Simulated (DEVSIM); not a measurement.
System: Mo/Ta2O5/n-GaAs capacitor, at 300 K.

```tsv
layer (left to right)	material	thickness (nm)	Nd (cm⁻³)
1	Ta2O5	7.80	-
2	GaAs	5100	1.6e16
```

Metal gate on the left, work function 4.6 eV. Fixed charge at the semiconductor interface 1.9e11 cm⁻² (in units of +e); interface traps 6.7e10 cm⁻² eV⁻¹, uniform in energy, neutral level at 0.3 of the gap above the valence band.

This is a model device: material constants are rounded textbook-type values typed into the input, and sizes, dopings and lifetimes were drawn at random. Values at 300 K.

```tsv
parameter	Ta2O5	GaAs
gap (eV)	4.4	1.424
affinity (eV)	3.3	4.07
permittivity	24	12.9
Nc (cm⁻³)	-	4.7e17
Nv (cm⁻³)	-	9e18
```

Simulated with DEVSIM: 1D Poisson equation in equilibrium, Boltzmann statistics, complete ionisation; no quantum confinement or tunnelling. Metal contacts follow the ideal Schottky-Mott rule: no Fermi-level pinning, no interface dipoles.

Tabulate band edges, carrier densities and field at -0.4 V on the gate.

Energies count from the Fermi level of the right contact; mesh points crowd at the junctions.

```
x (μm)    Ec (eV)  Ev (eV)  n (cm⁻³)  p (cm⁻³)  field (V/cm)
--------  -------  -------  --------  --------  ------------
0.000       1.700   -2.700     < 1e2     < 1e2        -46000
0.001276    1.694   -2.706     < 1e2     < 1e2        -46000
0.003648    1.683   -2.717     < 1e2     < 1e2        -46000
0.006157    1.672   -2.728     < 1e2     < 1e2        -46000
0.007924    0.894   -0.530       460    1.1e10        -59000
0.009537    0.884   -0.540       660     7.7e9        -59000
0.01340     0.862   -0.562      1600     3.2e9        -58000
0.02663     0.787   -0.637     28000     1.8e8        -55000
0.05173     0.656   -0.768   4500000   1100000        -49000
0.1118      0.400   -1.024    9.0e10     < 1e2        -36000
0.2439      0.119   -1.305    4.7e15     < 1e2         -7800
0.7082      0.087   -1.337    1.6e16     < 1e2           ≈ 0
1.589       0.087   -1.337    1.6e16     < 1e2           ≈ 0
3.291       0.087   -1.337    1.6e16     < 1e2           ≈ 0
4.494       0.087   -1.337    1.6e16     < 1e2           ≈ 0
4.836       0.087   -1.337    1.6e16     < 1e2           ≈ 0
4.992       0.087   -1.337    1.6e16     < 1e2           ≈ 0
5.057       0.087   -1.337    1.6e16     < 1e2           ≈ 0
5.091       0.087   -1.337    1.6e16     < 1e2           ≈ 0
5.101       0.087   -1.337    1.6e16     < 1e2           ≈ 0
5.106       0.087   -1.337    1.6e16     < 1e2           ≈ 0
5.108       0.087   -1.337    1.6e16     < 1e2           ≈ 0
```
